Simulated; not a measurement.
We consider CaBr₂ (Pnnm, No. 58), described by G0W0@PBEsol (hard PAW, contour deformation, complete-basis limit).

Settings: largest k mesh 2×2×4 (not extrapolated in the mesh).

Cell (measured lattice):

```cif
data_Br4Ca2
_chemical_formula_sum 'Br4 Ca2'
_space_group_name_H-M_alt 'P 1'
_space_group_IT_number 1
_cell_length_a 6.58400
_cell_length_b 6.87100
_cell_length_c 4.34200
_cell_angle_alpha 90.000
_cell_angle_beta 90.000
_cell_angle_gamma 90.000
loop_
_space_group_symop_operation_xyz
  'x, y, z'
loop_
_atom_site_label
_atom_site_type_symbol
_atom_site_fract_x
_atom_site_fract_y
_atom_site_fract_z
_atom_site_occupancy
Br1 Br 0.27500 0.32500 0.00000 1
Br2 Br 0.72500 0.67500 0.00000 1
Br3 Br 0.77500 0.17500 0.50000 1
Br4 Br 0.22500 0.82500 0.50000 1
Ca1 Ca 0.00000 0.00000 0.00000 1
Ca2 Ca 0.50000 0.50000 0.50000 1
```

Q: What does this level give for the band gap?

A: 
- band gap: 6.96 eV (direct)

Note: cell and atoms aren't relaxed at this level; the gap holds a correction of +0.36 eV to the complete basis.

Spin–orbit coupling is not included.

Computed values are for the static lattice.
